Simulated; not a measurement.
The starting structures come from a database of crystals and need not be the phases stable at ambient conditions.

By PBEsol, the system below comes out a metal.

Number of open channels a spin (the run has no spin polarisation) at the Fermi level over the two-dimensional zone of Pb (Im-3m, bcc (W type), not sure to be the ambient phase, 1 atom a cell, 31.0 Å³ an atom, -2 GPa at this level), current along the normal of (001), in fractions of the in-plane reciprocal vectors; no spin-orbit coupling.

Method: PBEsol (plane waves, PAW).

```
|995555500225552200555559|
|955555552225552225555555|
|555555557222522275555555|
|555555577722222777555555|
|955555777722222777755555|
|055557777772227777775555|
|005577777772227777777550|
|002777777777777777777720|
|022277777755755777777222|
|522222777557775577722222|
|555222227577777572222255|
|555522227777777772222555|
|555222227577777572222255|
|522222777557775577722222|
|022277777755755777777222|
|002777777777777777777720|
|005577777772227777777550|
|055557777772227777775555|
|955555777722222777755555|
|555555577722222777555555|
|555555557222522275555555|
|955555552225552225555555|
|995555500225552200555559|
|999559000055555000095599|
```
Scale: ten equal steps from 0 (start of '0') to 4 (end of '9'), in the order '0123456789'; x runs from -0.500 to 0.458, y from -0.500 (bottom) to 0.458 (top).

### Question
The cell's area is 15.68 Å². Estimate the mean number of channels and the conductance per area of one spin.

### Answer
Mean 2.05 channels, 6 % of the zone closed; G/A = 3.874 × 10⁻⁵ S × 2.05 / 15.68 Å² = 0.51 × 10¹⁵ S/m².
